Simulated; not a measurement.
Short convergence ladders for TiAl (P4mm, 2 atoms in the cell)

```
CELL_PARAMETERS angstrom
      3.16316     0.00000     0.00000
      0.00000     3.16316     0.00000
      0.00000     0.00000     3.16316
ATOMIC_POSITIONS crystal
  Ti 0.00000 0.00000 0.01581
  Al 0.50000 0.50000 0.50000
```

Base method: PBEsol, default PAW files made with PBE (plane waves).

Base settings: basis.ecutwfc = 420 eV; kpoints.mp_grid.grid = 10 10 10; hamiltonian.xc = pbesol; hamiltonian.pseudopotentials = {kind: paw} (the program's default PAW files); scf.occupations.method = gaussian; scf.occupations.width = 0.1 eV.

The count of work is k-points × plane waves × bands × iterations; it is no time. 

**The cutoff for other potential files**

Level: DFT, PBEsol, plane waves, harder PAW files (source: dft) made with PBE.

In this ladder: hamiltonian.pseudopotentials = {kind: paw, source: dft}.

The second cell is the first with its lattice scaled by 0.98.

The mesh stays at the base's, so the ladder's end is converged at best in this setting alone.

The first pressure column holds the program's estimate of the finite-basis (Pulay) stress, which hides part of the cutoff error; the other is without it.

Only quantities that move along the ladder and can be compared are tabulated.

```csv
basis.ecutwfc,free energy less the last step's (meV/atom),energy of the compressed cell less the first (meV/atom),pressure (GPa),pressure without the Pulay estimate (GPa),largest difference of a force vector from the last step's (eV/Å),count of work / last
405 eV,2127.64,24.67,0.10,-118.23,0.011,0.11
495 eV,324.34,14.01,-1.08,-24.43,0.006,0.14
630 eV,12.24,17.52,-0.74,-2.17,0.000,0.21
765 eV,0.61,17.50,-0.73,-0.74,0.000,0.28
900 eV,0.47,17.50,-0.73,-0.74,0.000,0.36
1080 eV,0.27,17.49,-0.73,-0.73,0.000,0.46
1350 eV,0.11,17.49,-0.73,-0.73,0.000,0.66
1800 eV,0.00,17.49,-0.73,-0.73,0.000,1.0
```

Coarsest basis.ecutwfc that holds the energy of the compressed cell less the first within 0.5 meV/atom of the last step, with all finer ones: 630 eV, at 0.21 of the last step's count of work; the step before is off by 3.5 meV/atom.

Coarsest basis.ecutwfc that holds the pressure within 0.05 GPa of the last step, with all finer ones: 630 eV, at 0.21 of the last step's count of work; the step before is off by 0.36 GPa.

Coarsest basis.ecutwfc that holds the forces within 0.005 eV/Å of the last step, with all finer ones: 630 eV, at 0.21 of the last step's count of work; the step before is off by 0.006 eV/Å.

The energy difference between the two cells stays within 1 meV/atom of the last step's from 630 eV on, the total only from 765 eV on: much of the error is common to both cells and cancels.

At the lowest cutoff the pressure without the Pulay estimate lies 117 GPa under the last step's, the usual sign of Pulay stress in an incomplete plane-wave basis.

**The relaxed cell against the cutoff**

On TiAl (Pm-3m, 2 atoms in the cell): atoms on their sites.

In this ladder: relax = cell and atoms.

The mesh stays at the base's, so the ladder's end is converged at best in this setting alone.

Only quantities that move along the ladder and can be compared are tabulated.

| basis.ecutwfc | relaxed volume (Å³/atom) | relaxation steps |
|---|---|---|
| 210 eV | 15.378 | 14 |
| 250 eV | 15.860 | 9 |
| 295 eV | 15.794 | 6 |
| 355 eV | 15.715 | 6 |
| 420 eV | 15.717 | 4 |
| 505 eV | 15.717 | 4 |
| 630 eV | 15.716 | 4 |
| 840 eV | 15.716 | 4 |

Coarsest basis.ecutwfc that holds the relaxed volume within 0.016 Å³/atom of the last step, with all finer ones: 355 eV; the step before is off by 0.079 Å³/atom.

At the lowest cutoff the cell relaxes to a volume 2.2 % smaller than at the highest. The program relaxes on a stress corrected for the finite basis.

On the base run: the starting cell comes from a database of computed structures (which also holds hypothetical and non-ambient phases and stackings), without a prior relaxation at this level. Its lattice was rescaled by up to half a per cent. One atom was moved a little off its site on purpose. Spin polarisation is off.

Keys are those of the program.
